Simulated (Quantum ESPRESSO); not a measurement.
**Input and output of a self-consistent single point for RbCl (Fm-3m, 2 atoms in the cell) (Quantum ESPRESSO)**

Level of theory: PBE, PSlibrary ultrasoft (PBE) pseudopotentials (plane waves; Quantum ESPRESSO).

The input file:

```fortran
&CONTROL
    calculation = 'scf'
    prefix = 'RbCl'
    outdir = './work'
    pseudo_dir = './'
    tprnfor = .true.
    tstress = .true.
/
&SYSTEM
    ibrav = 2
    A = 6.537340000
    nat = 2
    ntyp = 2
    ecutwfc = 50
    ecutrho = 350
    occupations = 'smearing'
    smearing = 'fermi-dirac'
    degauss = 0.000734986
/
&ELECTRONS
    conv_thr = 1.0d-9
    mixing_beta = 0.5
/
ATOMIC_SPECIES
Rb    85.4678  Rb.pbe-spn-rrkjus_psl.1.0.0.UPF
Cl    35.4500  Cl.pbe-nl-rrkjus_psl.1.0.0.UPF
ATOMIC_POSITIONS {crystal}
Rb    0.000000000    0.000000000    0.000000000
Cl    0.500000000    0.500000000    0.500000000
K_POINTS {automatic}
7 7 7  0 0 0
```

The program printed (abridged):

```
     file Rb.pbe-spn-rrkjus_psl.1.0.0.UPF: wavefunction(s)  4S renormalized
     file Cl.pbe-nl-rrkjus_psl.1.0.0.UPF: wavefunction(s)  3S renormalized
     G-vector sticks info
     --------------------
     sticks:   dense  smooth     PW     G-vecs:    dense   smooth      PW
     Sum        1831    1045    313                51913    22419    3695

     bravais-lattice index     =            2
     lattice parameter (alat)  =      12.3538  a.u.
     unit-cell volume          =     471.3460 (a.u.)^3
     number of atoms/cell      =            2
     number of atomic types    =            2
     number of electrons       =        16.00
     number of Kohn-Sham states=           12
     kinetic-energy cutoff     =      50.0000  Ry
     charge density cutoff     =     350.0000  Ry
     scf convergence threshold =      1.0E-09
     mixing beta               =       0.5000
     number of iterations used =            8  plain     mixing
     Exchange-correlation= PBE
                           (   1   4   3   4   0   0   0)

     crystal axes: (cart. coord. in units of alat)
               a(1) = (  -0.500000   0.000000   0.500000 )
               a(2) = (   0.000000   0.500000   0.500000 )
               a(3) = (  -0.500000   0.500000   0.000000 )

     reciprocal axes: (cart. coord. in units 2 pi/alat)
               b(1) = ( -1.000000 -1.000000  1.000000 )
               b(2) = (  1.000000  1.000000  1.000000 )
               b(3) = ( -1.000000  1.000000 -1.000000 )

     ./Rb.pbe-spn-rrkjus_psl.1.0.0.UPF
     Pseudo is Ultrasoft + core correction, Zval =  9.0
     Using radial grid of 1219 points,  6 beta functions with:
     Q(r) pseudized with 0 coefficients

     ./Cl.pbe-nl-rrkjus_psl.1.0.0.UPF
     Pseudo is Ultrasoft + core correction, Zval =  7.0
     Using radial grid of 1157 points,  4 beta functions with:
     Q(r) pseudized with 0 coefficients

     atomic species   valence    mass     pseudopotential
     Rb                9.00    85.46780     Rb( 1.00)
     Cl                7.00    35.45000     Cl( 1.00)

     48 Sym. Ops., with inversion, found

   Cartesian axes

     site n.     atom                  positions (alat units)
         1        Rb     tau(   1) = (   0.0000000   0.0000000   0.0000000  )
         2        Cl     tau(   2) = (  -0.5000000   0.5000000   0.5000000  )

     number of k points=    20  Fermi-Dirac smearing, width (Ry)=  0.0007
                       cart. coord. in units 2pi/alat
        k(    1) = (   0.0000000   0.0000000   0.0000000), wk =   0.0058309
        k(    2) = (  -0.1428571   0.1428571  -0.1428571), wk =   0.0466472
        k(    3) = (  -0.2857143   0.2857143  -0.2857143), wk =   0.0466472
   [... 17 lines left out ...]

     Dense  grid:    51913 G-vectors     FFT dimensions: (  54,  54,  54)

     Smooth grid:    22419 G-vectors     FFT dimensions: (  40,  40,  40)

     Initial potential from superposition of free atoms

     starting charge      15.9779, renormalised to      16.0000

     Self-consistent Calculation

     iteration #  1     ecut=    50.00 Ry     beta= 0.50
     Davidson diagonalization with overlap
     ethr =  1.00E-02,  avg # of iterations =  6.2

     Threshold (ethr) on eigenvalues was too large:
     Diagonalizing with lowered threshold

     Davidson diagonalization with overlap
     ethr =  5.47E-04,  avg # of iterations =  2.5

     total energy              =     -90.27427540 Ry
     estimated scf accuracy    <       0.08400541 Ry

     iteration #  2     ecut=    50.00 Ry     beta= 0.50
     Davidson diagonalization with overlap
     ethr =  5.25E-04,  avg # of iterations =  2.3

     total energy              =     -90.29449134 Ry
     estimated scf accuracy    <       0.00474852 Ry

     iteration #  3     ecut=    50.00 Ry     beta= 0.50
     Davidson diagonalization with overlap
     ethr =  2.97E-05,  avg # of iterations =  6.2

     total energy              =     -90.29535021 Ry
     estimated scf accuracy    <       0.00105842 Ry

   [... 2 blocks of this kind left out ...]

     iteration #  6     ecut=    50.00 Ry     beta= 0.50
     Davidson diagonalization with overlap
     ethr =  3.95E-08,  avg # of iterations =  2.0

     total energy              =     -90.29546996 Ry
     estimated scf accuracy    <       0.00000072 Ry

     iteration #  7     ecut=    50.00 Ry     beta= 0.50
     Davidson diagonalization with overlap
     ethr =  4.50E-09,  avg # of iterations =  2.0

     End of self-consistent calculation

          k = 0.0000 0.0000 0.0000 (  2741 PWs)   bands (ev):

   -22.6997 -10.8339  -6.7446  -6.7446  -6.7446   1.1789   1.1789   1.1789
     6.2443   9.1942   9.1942   9.1942

          k =-0.1429 0.1429-0.1429 (  2803 PWs)   bands (ev):

   -22.6964 -10.8472  -6.7470  -6.7470  -6.7385   0.9762   1.1079   1.1079
     6.7202   9.0525   9.4522   9.4522

   [... 18 blocks of this kind left out ...]

     the Fermi energy is     2.9777 ev

!    total energy              =     -90.29547013 Ry
     estimated scf accuracy    <          9.5E-10 Ry
     smearing contrib. (-TS)   =       0.00000000 Ry
     internal energy E=F+TS    =     -90.29547013 Ry

     The total energy is F=E-TS. E is the sum of the following terms:
     one-electron contribution =     -20.26308126 Ry
     hartree contribution      =      15.64772381 Ry
     xc contribution           =     -26.31866351 Ry
     ewald contribution        =     -59.36144917 Ry

     convergence has been achieved in   7 iterations

     Forces acting on atoms (cartesian axes, Ry/au):

     atom    1 type  1   force =     0.00000000    0.00000000    0.00000000
     atom    2 type  2   force =     0.00000000    0.00000000    0.00000000

     Total force =     0.000000     Total SCF correction =     0.000000

          total   stress  (Ry/bohr**3)                   (kbar)     P=       11.95
   0.00008125  -0.00000000  -0.00000000           11.95       -0.00       -0.00
  -0.00000000   0.00008125   0.00000000           -0.00       11.95        0.00
  -0.00000000   0.00000000   0.00008125           -0.00        0.00       11.95

   JOB DONE.
```

The run converged in 7 iterations.

The starting cell comes from a database of computed structures (which also holds hypothetical and non-ambient phases and stackings), without a prior relaxation at this level. Its lattice was rescaled by a random factor within 2.5 % of one.
